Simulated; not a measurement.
The parent structure is HgTe in the zinc blende structure (space group F-43m, No. 216; a = 6.510 Å).

Method: PBEsol (PAW, scalar-relativistic without spin-orbit coupling).

For the base:

- Lattice parameter a = 6.510 Å
- Band gap = zero

The change: cell and atoms relaxed at a pressure of 4.2 GPa.

### Question
Predict the new lattice parameter a and band gap.

### Answer
The lattice parameter a decreases by 0.174 Å (6.510 Å → 6.336 Å); the band gap remains zero.

The mesh was chosen for an insulator and is coarse for the gapless case. With Hg and Te present, leaving out spin-orbit coupling can change the band edges. Load acts through the strain it causes; cell and atoms are relaxed under it. Stability against distortions was not tested. Tetrahedral semiconductors of this kind turn to denser phases somewhere between about 1 and 50 GPa; those were not computed. Real HgTe has already turned to the cinnabar structure at 4.2 GPa, so the compressed zinc blende cell is hypothetical. The final runs are not spin-polarised. The zero gap is a property of zinc blende HgTe, a semimetal with inverted bands: its highest filled and lowest empty levels touch at Γ by cubic symmetry, which hydrostatic pressure keeps.
